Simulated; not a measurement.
NaCl: response to strain

The reference is NaCl in the rock salt structure (space group Fm-3m, No. 225; a = 5.6955 Å). Axes: x, y, z lie along the cube axes.

Strains are applied to the cell and any free atomic positions relax; under biaxial strain the out-of-plane vector relaxes too.

Calculations: plane-wave PAW DFT at the PBE level (unnamed code 420 eV), spin-orbit coupling left out.

```csv
case,electron mass,volume per atom,band gap
base,0.40 mₑ (at Γ),23.09 Å³,5.00 eV
"biaxial strain −2.50 %, plane normal [111], relaxed out of plane","0.39 mₑ out of plane, 0.41 mₑ in plane (at Γ)",22.38 Å³,5.04 eV
"biaxial strain −2.08 %, plane normal [111], relaxed out of plane",–,22.50 Å³,5.04 eV
"biaxial strain −1.67 %, plane normal [111], relaxed out of plane",0.40 mₑ (at Γ),22.62 Å³,5.03 eV
"biaxial strain −1.25 %, plane normal [111], relaxed out of plane",0.40 mₑ (at Γ),22.74 Å³,5.02 eV
"biaxial strain −0.83 %, plane normal [111], relaxed out of plane",0.40 mₑ (at Γ),22.86 Å³,5.01 eV
"biaxial strain +0.42 %, plane normal [111], relaxed out of plane",0.40 mₑ (at Γ),(withheld),(withheld)
"biaxial strain +1.25 %, plane normal [111], relaxed out of plane",0.40 mₑ (at Γ),23.45 Å³,4.89 eV
"biaxial strain +1.67 %, plane normal [111], relaxed out of plane",0.40 mₑ (at Γ),(withheld),4.85 eV
"biaxial strain +2.08 %, plane normal [111], relaxed out of plane",0.41 mₑ (at Γ),23.68 Å³,4.82 eV
```

Problem. Complete the table.

Solution. 
- biaxial strain +0.42 %, plane normal [111], relaxed out of plane, volume per atom: 23.22 Å³
- biaxial strain +0.42 %, plane normal [111], relaxed out of plane, band gap: 4.96 eV
- biaxial strain +1.67 %, plane normal [111], relaxed out of plane, volume per atom: 23.57 Å³

Masses are band curvatures over ±0.01 Å⁻¹ around the edge. No phonon test of stability was made.
